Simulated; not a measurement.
Consider ZnSiP2 in the chalcopyrite structure (space group I-42d, No. 122).

```yaml
crystal:
  lattice:
    - [-2.70926, 2.70926, 5.26983]
    - [2.70926, -2.70926, 5.26983]
    - [2.70926, 2.70926, -5.26983]
  atoms:
    - { symbol: Zn, position: [0.00000, 0.00000, 0.00000] }
    - { symbol: Zn, position: [0.75000, 0.25000, 0.50000] }
    - { symbol: Si, position: [0.50000, 0.50000, 0.00000] }
    - { symbol: Si, position: [0.25000, 0.75000, 0.50000] }
    - { symbol: P, position: [0.87500, 0.85768, 0.48268] }
    - { symbol: P, position: [0.14232, 0.62500, 0.01732] }
    - { symbol: P, position: [0.37500, 0.39232, 0.51732] }
    - { symbol: P, position: [0.60768, 0.12500, 0.98268] }
```

Cartesian axes are those of the cell as printed.

Computed with PBE (PAW, spin-orbit coupling left out).

Perturbation: uniaxial strain ε_zz = −3.00 %, all other strain components held at zero; the atoms relax in the strained cell.

Predict the stress tensor and what it implies for the stiffness.

Stress of the strained cell less that of the base (GPa, compression positive):
```
   2.05    0.00    0.00
   0.00    2.05    0.00
   0.00    0.00    4.11
```

Then −Δσ_ii/ε with ε = -0.0300 gives secant stiffness values (nonlinear terms included at this strain): C33 ≈ 137 GPa, C13 ≈ 68 GPa and C23 ≈ 68 GPa.

As a check, the harmonic strain energy −½ V₀ Δσ:ε is 7.4 meV/atom; the computed energy rise is 7.4 meV/atom.

Whether these cells are dynamically stable was not tested.
